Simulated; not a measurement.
Consider TaS2 in the CdI2 type structure (space group P-3m1, No. 164; layered, stacked along the Cartesian z axis).

```
TaS2
1.0
    3.27467     0.00000     0.00000
   -1.63734     2.83595     0.00000
    0.00000     0.00000     5.58770
Ta S
1 2
Direct
  0.00000   0.00000   0.00000
  0.33333   0.66667   0.27745
  0.66667   0.33333   0.72255
```

The other end (x = 1) is TaO2 in the CdI2 type structure (space group P-3m1, No. 164; a hypothetical phase, not in the database extracts checked; layered, stacked along the Cartesian z axis): 12.03 Å³/atom, gap zero; this end may not be an ambient phase.

Method: PBEsol-D3(BJ) (plane waves to 420 eV, PAW, no spin-orbit coupling).

Perturbation: a fraction x = 0.25 of the S sites is given to O, ordered in a cell of 6 atoms (starting symmetry Cm) and fully relaxed.

Tabulated Pauling electronegativity and covalent radius: S 2.58, 1.05 Å; O 3.44, 0.66 Å.

Starting cell:

```
Ta2S3O
1.0
   -3.18937     0.00000     0.00000
    0.00000    -5.52414     0.00000
    1.59468     2.76207     5.44214
Ta O S
2 1 3
Direct
  0.00000   0.00000   0.00000
  0.50000   0.50000   0.00000
  0.13872   0.80539   0.27745
  0.63872   0.30539   0.27745
  0.86128   0.19461   0.72255
  0.36128   0.69461   0.72255
```

### Question
Estimate the effect on the mean first-shell distances, mixing energy and deviation of the volume from the linear.

### Answer
The mean first-shell distances comes out as S–Ta 2.445 Å (end compound 2.445 Å), O–Ta 2.068 Å (end compound 2.061 Å); the mixing energy is +0.03 eV/atom (to 0.01 eV only: unlike meshes or grids) (against an end that may be hypothetical); the deviation of the volume from the linear (Vegard-type) interpolation amounts to +4.3 %.

Each cell is one ordered arrangement of few atoms, which overstates ordering effects compared with a random alloy. Stability against distortions was not tested. No Hubbard U is applied, and correlation can decide whether such a compound is a metal. All final runs are without spin polarisation. An odd electron count without spin: TaS2 and TaO2.

The program is a quantum-chemistry and plane-wave code.
